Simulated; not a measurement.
A user runs the unnamed code on Ni3Se (P6_3/mmc, 8 atoms in the cell) and asks whether the run is sound. The aim is a self-consistent single point with DFT, LDA (PW92), plane waves, PAW files made with PBE.

Cell that was meant: a = 5.1525 Å, b = 5.1525 Å, c = 4.1834 Å, α = 90.00°, β = 90.00°, γ = 120.00°.

Part of the input:

Unnamed-code input:
```yaml
    - { symbol: Se, position_ang: [2.576278, 1.487412, 1.045860] }
    - { symbol: Se, position_ang: [-0.000003, 2.974827, 3.137580] }
kpoints:
  mp_grid: { grid: [1, 1, 2] }
hamiltonian:
  xc: lda
  pseudopotentials: { paw: { folder: ./paw }, kind: paw }
magnetization:
  spin_polarized: true
scf:
  occupations: { method: fermi_dirac, width: 0.0001 Ry }
output:
  forces: true
  eigenvalues: true
```

Output, abridged:

```
   [... lines left out ...]
PAW frozen core: Se, regenerated for the run's functional, and the local potential with it
Initial density: superposition of atomic densities (chi_scale 0.1, normalization cell, long waves kept (reshape's long-wave potential 0.01 eV rms))
Starting moments: Σ|m| = 12 μB on 6 of 8 sites
Initial wavefunctions: pseudopotential atomic-orbital guess
Eigensolver: davidson
Functional: x = slater, c = lda
SCF iter   1: F=—  HF=-45400.986208 eV  |F-HF|=—  |Δ(HF+E_count)|=         —  Δρ=1.57e-1 (↑7.33e-2 ↓1.57e-1)  dr2=1.59e1  dr2_m=1.07e1  M=6.000 μB ∫|m|=6.105 μB  β_m=0.30  ethr=3.10e-3  ⟨swp⟩=6.5  Hψ=1376  notcnv=0  defer=2
Mixer restart at iter 1: flushing history
all-band conjugate gradients solve this SCF's bands
preconditioner: auto → Kerker (q_TF=auto, 2.904 Å⁻¹)
   [... lines left out ...]
SCF iter  12: F=—  HF=-45406.670047 eV  |F-HF|=—  |Δ(HF+E_count)|=   7.23e-7  Δρ=1.06e-5 (↑9.23e-6 ↓1.06e-5)  dr2=2.59e-7  dr2_m=6.70e-10  M=4.000 μB ∫|m|=4.353 μB  β_m=0.95  ethr=3.15e-10  ⟨swp⟩=2.0  Hψ=474  notcnv=0  defer=58
SCF iter  13: F=-45406.670047 eV  HF=-45406.670047 eV  |F-HF|=1.20e-8  |Δ(HF+E_count)|=   3.66e-8  Δρ=2.99e-6 (↑1.16e-6 ↓2.99e-6)  dr2=1.26e-8  dr2_m=1.12e-9  M=4.000 μB ∫|m|=4.353 μB  ethr=7.14e-11  ⟨swp⟩=11.5  Hψ=2306  notcnv=0
SCF 1 converged in 13 iterations: F = -45406.670047 eV  dr2 = 1.26e-8
the last iteration of the SCF fills more bands at one k-point than at another: 72 at every k-point of σ=↑ …
Magnetization: 4.0000 μB (72.0000 up, 68.0000 down)
Absolute magnetization: 4.3495 μB (∫|ρ↑−ρ↓|, with the PAW one-centre terms)
Spin contamination: 0.0190 ħ² per cell (⟨S²⟩ above its minimum at these occupations)
Per-site moments (μB) at R_I (Å): [(0.6600402784946447, 1.046347490654814), (0.6600402784946453, 1.046347490654814), (0.660040278494644, 1.046347490654814), (0.660040278494644, 1.046347490654814), (0.6600402784946444, 1.046347490654814), [...]
   [... lines left out ...]
Free energy (F): -45406.670047 eV
Fermi energy:    17.053467 eV
   [... lines left out ...]
  atom   8  Se     0.00000000    -0.00000000     0.00000000
--- Stress (GPa, compression-positive) ---
        0.937449       0.000000       0.000000
        0.000000       0.937449       0.000000
        0.000000       0.000000     -31.721006
  P = ⅓ Tr σ = -9.9487 GPa (-99.487 kbar)
  The stress holds the Pulay correction. Without it, at fixed plane waves, as pw.x and ABINIT print it: P = -10.0292 GPa
```

Task: Can these results be used? Check the input.

Result: The run is not sound. The fault is a very narrow smearing on a coarse mesh in a metal. With few k-points and almost sharp occupations, levels near the Fermi level switch between full and empty, and the Fermi surface is badly sampled. To fix it, use a denser mesh with a moderate width. The run converged in 13 iterations without an error; against the sound input the free energy drops by 60.1 meV/atom, the pressure goes from -11.60 to -9.95 GPa, the largest force goes from 0.109 to 0.212 eV/Å and the size of the net moment goes from 0.00 to 0.50 μB/atom.

The sound input it was made from differs as follows (other fixes are possible):
```diff
-  mp_grid: { grid: [1, 1, 2] }
+  mp_grid: { grid: [5, 5, 6] }
-  occupations: { method: fermi_dirac, width: 0.0001 Ry }
+  occupations: { method: fermi_dirac, width: 0.0037 Ry }
```

With that input, the run converged in 15 iterations: free energy E − TS (on the zero of these files) -45406.1891 eV; Fermi level (on the code's own zero) 17.24 eV; pressure -11.60 GPa; largest force (vector length) 0.109 eV/Å; size of the cell's spin moment 0.00 μB (DFT, LDA (PW92), plane waves, PAW files made with PBE).

On the sound input: the starting cell comes from a database of computed structures (which also holds hypothetical and non-ambient phases and stackings), without a prior relaxation at this level. The starting moments vanished: the run ended non-magnetic, which need not be the lowest state. The program warned that a starting moment was not kept. With a pressure of about -12 GPa the cell is away from its equilibrium volume at this level. The unnamed code's pressure includes its estimate of the finite-basis (Pulay) stress.
